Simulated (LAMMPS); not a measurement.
Size effects in liquid CdSe (melted from a zinc blende crystal) at 1650 K and zero pressure.

Computed with classical MD, pair style sw, file CdTeZnSeHgS0.sw, run in LAMMPS.

| atoms | volume | first peak of g(r), Cd-Se | D(Cd) | D(Se) | rough cost (core-seconds per simulated ps) |
|---|---|---|---|---|---|
| 216 | 31.49 ± 0.09 Å³/atom | 2.69 Å, height 5.0 | (1.8 ± 0.1) × 10^-5 cm²/s | (1.4 ± 0.2) × 10^-5 cm²/s | 0.3 |
| 4096 | 31.73 ± 0.02 Å³/atom | 2.70 Å, height 4.7 | (2.08 ± 0.07) × 10^-5 cm²/s | (2.03 ± 0.03) × 10^-5 cm²/s | 4 |
| 17576 | 31.79 ± 0.02 Å³/atom | 2.70 Å, height 4.7 | (2.21 ± 0.07) × 10^-5 cm²/s | (2.08 ± 0.06) × 10^-5 cm²/s | 22 |

Periodic images slow diffusion in small cells, by a term that falls as 1/L. The rows don't isolate this term: smaller cells were run for longer (diffusion over 240, 60 and 30 ps, from the smallest cell to the largest), and slow ageing of the liquid can also shift volume and diffusion. Costs are rough.

Caution (rows 216; 17576): enthalpy drifts during the constant-pressure average: a transition or slow ageing; fluctuation values are void.

Caution: the real compound melts congruently only under the pressure of its own vapour and loses its more volatile element when open.

Caution: this liquid lies under the melting point of about 2140 K that CdTeZnSeHgS0.sw gives, so it is undercooled.

Errors of D are the spread over four groups of atoms in one short run; a floor of about 5 %, a picked value, is safer.

Errors shown are sampling errors alone.
